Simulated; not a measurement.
Start from LiF in the rock salt structure (space group Fm-3m, No. 225).

```
LiF
1.0
    0.00000     2.03401     2.03401
    2.03401     0.00000     2.03401
    2.03401     2.03401     0.00000
Li F
1 1
Cartesian
  0.00000   0.00000   0.00000
  2.03401   2.03401   2.03401
```

Cartesian axes are those of the cell as printed.

All numbers come from Kohn–Sham DFT with the PBE functional, run with PAW and 420 eV plane waves, scalar-relativistic without spin-orbit coupling.

Strains are applied to the cell and any free atomic positions relax; under biaxial strain the out-of-plane vector relaxes too.

One change was made to it. Results:

```csv
quantity,base,after
"valence-band top at Γ (three highest levels, from the VBM)",–,"0.00, 0.00, -0.09 eV"
gap character,direct at Γ,direct at Γ
electron mass,0.86 mₑ (at Γ),0.85 mₑ (at Γ)
energy relative to the base (free energy F),0 meV/atom,+2.2 meV/atom
```

Question: Which of these changes matches the shifts?
A) biaxial strain +3.00 %, plane normal [001], relaxed out of plane
B) biaxial strain +2.00 %, plane normal [001], relaxed out of plane
C) biaxial strain −0.50 %, plane normal [001], relaxed out of plane
D) biaxial strain +1.00 %, plane normal [001], relaxed out of plane

Answer: B, biaxial strain +2.00 %, plane normal [001], relaxed out of plane. For comparison, the valence-band top at Γ in the other runs: biaxial strain −0.50 %, plane normal [001], relaxed out of plane gives 0.00, -0.02, -0.02 eV; biaxial strain +3.00 %, plane normal [001], relaxed out of plane gives 0.00, 0.00, -0.14 eV; biaxial strain +1.00 %, plane normal [001], relaxed out of plane gives 0.00, 0.00, -0.04 eV.

Masses are band curvatures over ±0.01 Å⁻¹ around the edge. No phonon test of stability was made. Labels are those of the standard path for the cell's own space group.
